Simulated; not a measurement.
Consider RbBr in the rock salt structure (space group Fm-3m, No. 225; a = 7.018 Å). Axes: x, y, z lie along the cube axes.

Calculations: DFT with PBE, PAW potentials and a 420 eV plane-wave cutoff, no spin-orbit coupling.

For the base:

| Property | Value |
|---|---|
| Electron mass | 0.39 mₑ (at Γ) |

Perturbation: the cell is compressed by 3.00 % along z with no lateral relaxation; the atoms relax in the strained cell.

Q: What happens to the stress?

A: The stress (xx, yy, zz, yz, xz, xy; compression positive) comes out as (0.14, 0.14, 1.01, 0.00, 0.00, 0.00) GPa.

Q: What happens to the electron mass?

A: The electron mass goes from 0.39 mₑ (at Γ) to 0.39 mₑ along z, 0.37 mₑ across (at Γ).

Q: What does the calculation give for the energy relative to the base after the change?

A: The energy goes up by 3.8 meV/atom.

The levels and masses belong to the bands next to the band gap. Masses are band curvatures over ±0.01 Å⁻¹ around the edge. Stability against distortions was not tested.
